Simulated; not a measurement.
**Si: element substitutions**

Base system: Si (space group P6_3/mmc, No. 194; a = 3.8320 Å, c = 6.3417 Å; a cell from a computed database, its experimental status unchecked).

Each row replaces one element on all its sites; cell and atoms are relaxed.

Computed with plane-wave PAW DFT at the r2SCAN level (unnamed code 500 eV), no spin-orbit coupling, earlier PAW set.

```tsv
variant	shortest interatomic distance	space group
base	2.353 Å	P6_3/mmc (No. 194)
Si → Be	1.986 Å	P6/mmm (No. 191)
Si → Tl	3.049 Å	P6/mmm (No. 191)
Si → Te	2.949 Å	P6_3/mmc (No. 194)
```

Stability against distortions was not tested. As relaxed here, Be, Tl and Te are hypothetical phases, not in the database extracts checked. All three left the parent's fourfold-coordinated structure on relaxing: Be and Tl became flat honeycomb layers stacked directly above one another, and Te separated into buckled layers with three nearest neighbours per atom. This is not the structure that Si has at room temperature and ambient pressure.
